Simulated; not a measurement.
Starting geometry of a relaxation of a model of amorphous Hf$_{18}$O$_{39}$Lu$_{2}$, as a machine-learned potential (CHGNet) left it. It is a model cell: composition and starting density were chosen by hand, and all elements were melted together.

```xyz
59
Lattice="9.1602 0.0000 0.0000 0.0000 9.1602 0.0000 0.0000 0.0000 9.1602" Properties=species:S:1:pos:R:3 pbc="T T T"
Hf     7.8646     8.6321     6.2149
Hf     5.9232     2.4546     6.6124
Hf     4.5636     8.6913     5.1711
Hf     1.7705     0.7666     6.9097
Hf     6.6131     0.9035     0.5613
Hf     2.9029     4.2280     7.2565
Hf     2.9061     2.2312     3.6649
Hf     5.1401     5.3813     4.1570
Hf     0.6311     0.4549     1.3707
Hf     6.5755     5.5452     6.9894
Hf     8.9916     3.4347     8.2373
Hf     6.7403     1.9898     3.5059
Hf     0.1353     4.3567     4.9257
Hf     0.7422     6.9142     8.3155
Hf     7.4548     7.2901     2.5839
Hf     5.2673     4.4502     0.8705
Hf     4.1404     8.2221     2.1844
Hf     4.3499     7.5834     8.2928
O      5.9984     2.5293     1.6152
O      4.6263     5.0340     6.2465
O      0.8538     5.6540     3.5321
O      1.6952     2.2199     2.1352
O      0.8760     7.9574     6.4298
O      4.2741     0.0172     0.4062
O      1.9280     3.3977     4.9974
O      3.5010     7.0313     4.4597
O      0.4780     4.9477     0.2504
O      8.0189     6.9243     7.5174
O      5.6375     7.5856     3.6231
O      8.9888     7.5856     1.1579
O      2.4190     0.6142     4.9187
O      8.5265     1.8036     0.2076
O      1.3444     8.9593     8.7441
O      3.6316     6.4320     1.4984
O      1.5755     2.6320     7.7932
O      6.3918     0.7829     5.2294
O      3.4391     4.0794     0.0794
O      7.0089     5.6323     4.9779
O      3.9922     2.4376     6.8294
O      5.5943     6.0306     8.7524
O      3.8496     4.0842     2.9106
O      6.2183     8.1795     1.2268
O      8.3437     3.0152     3.8436
O      5.6668     3.2493     4.6635
O      6.3496     5.4404     2.3457
O      7.8686     0.5718     2.3356
O      6.3129     3.6832     8.3434
O      8.3660     7.9978     4.3247
O      5.7320     7.5908     6.5535
O      7.8562     3.7851     6.5627
O      0.9659     5.0108     6.8190
O      8.9651     1.0977     6.4349
O      2.7379     6.4068     8.0561
O      6.5314     0.8103     7.7437
O      4.5115     0.8498     3.3991
O      3.5552     8.8258     6.9208
O      2.0921     8.6694     2.4812
Lu     1.4173     7.6592     4.3286
Lu     2.1163     4.8826     1.7480
```

These are PBE, scalar-relativistic without spin-orbit coupling (plane waves to 420 eV, PAW) values and carry that method's errors. Sampling: the zone centre alone; Fermi-Dirac width 0.02 eV; no spin polarisation. The cell may change its volume and shape.

Cut-offs for bonds: Hf-Hf 3.34 Å, Hf-O 2.66 Å, Hf-Lu 3.73 Å, O-O 1.58 Å, O-Lu 2.78 Å, Lu-Lu 4.11 Å. Two cations that share two anions don't count as bonded, nor two that share one unless they lie closer than Hf-Hf 3.25 Å, Hf-Lu 3.63 Å, Lu-Lu 4.00 Å.

What does the relaxation do?

The energy falls by 28 meV/atom in 16 steps, and the largest force component goes from 0.44 to 0.023 eV/Å. The run converged. The volume changes by -4.2 %, to 736.3 Å³ (the energy change holds a step of up to some meV/atom where a fresh plane-wave basis is taken at the new cell). Stress components of up to 0.0 GPa stay. Mean coordination at one set of cut-offs (metal atoms count anions alone where O, N, F or Cl are present): Hf 6.28 to 6.56, O 3.21 to 3.33, Lu 6.00 to 6.00.

Which 6 atoms move most, and how (Å, apart from the cell's own change and a common shift)?


```json
[
 {"atom": "O52", "dx": "0.09", "dy": "0.33", "dz": "0.23"},
 {"atom": "O44", "dx": "-0.33", "dy": "-0.10", "dz": "-0.19"},
 {"atom": "O34", "dx": "-0.20", "dy": "0.19", "dz": "-0.28"},
 {"atom": "O21", "dx": "-0.32", "dy": "0.18", "dz": "-0.11"},
 {"atom": "Lu59", "dx": "-0.14", "dy": "-0.24", "dz": "-0.24"},
 {"atom": "Hf11", "dx": "-0.21", "dy": "-0.19", "dz": "-0.23"}
]
```
